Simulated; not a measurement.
Structures of equal composition on the (113) surface of germanium: 1 pair of surface atoms bonded, C on one of 4 surface atoms, H on every dangling bond; 1 pair of surface atoms bonded, C on one of 4 atoms under the surface, H on every dangling bond. The slabs share one bottom face, and each structure is named by its start. These are constructed structures in small cells; real faces may alloy, dewet or reconstruct in larger ones, and not all known structures of the face are among them. Slabs of about 14 Å with all that they carry, Fermi-Dirac smearing of 0.025 eV. Bottom of the slabs: built like the top, H on every dangling bond, free. Relaxed from the named starts with such symmetry as they have, on meshes of like density; energies extrapolated to zero smearing; no spin-orbit coupling, no U. Spin-polarised runs, if any, are marked in brackets, and their order is one that fits the cell; the others ran without spin. Where a second, spin-polarised start was run, the lower counts.

Calculation: PBE (plane waves to 420 eV, PAW).

Question: Order them by energy per 1x1 cell (lowest first) at the level PBE.

Answer: 1 pair of surface atoms bonded, C on one of 4 surface atoms, H on every dangling bond (0.000 eV, gap 0.58 eV on the mesh), 1 pair of surface atoms bonded, C on one of 4 atoms under the surface, H on every dangling bond (0.756 eV (like top atoms buckled by 0.5 Å), gap 0.44 eV on the mesh)
